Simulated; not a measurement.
## SiO2: element substitutions

Consider SiO2 in the rutile structure (space group P4_2/mnm, No. 136).

```
CELL_PARAMETERS angstrom
      4.19456     0.00000     0.00000
      0.00000     4.19456     0.00000
      0.00000     0.00000     2.67844
ATOMIC_POSITIONS crystal
  Si 0.00000 0.00000 0.00000
  Si 0.50000 0.50000 0.50000
  O  0.30606 0.30606 0.00000
  O  0.80606 0.19394 0.50000
  O  0.19394 0.80606 0.50000
  O  0.69394 0.69394 0.00000
```

Each row replaces one element on all its sites; cell and atoms are relaxed.

All numbers come from plane-wave PAW DFT at the PBEsol level (unnamed code 420 eV), no spin-orbit coupling.

```json
[
 {"change": "base", "density": "4.23 g/cm³", "band gap": "5.35 eV"},
 {"change": "O → Te", "density": "?", "band gap": "zero"},
 {"change": "Si → Ti", "density": "?", "band gap": "?"},
 {"change": "Si → S", "density": "3.45 g/cm³", "band gap": "zero"}
]
```

Q: Some entries are withheld; estimate them.

A: 
- O → Te, density: 5.76 g/cm³
- Si → Ti, density: 4.28 g/cm³
- Si → Ti, band gap: 1.87 eV

No phonon test of stability was made. As relaxed here, SiTe2 and SO2 are hypothetical phases, not in the database extracts checked. All final runs are without spin polarisation.
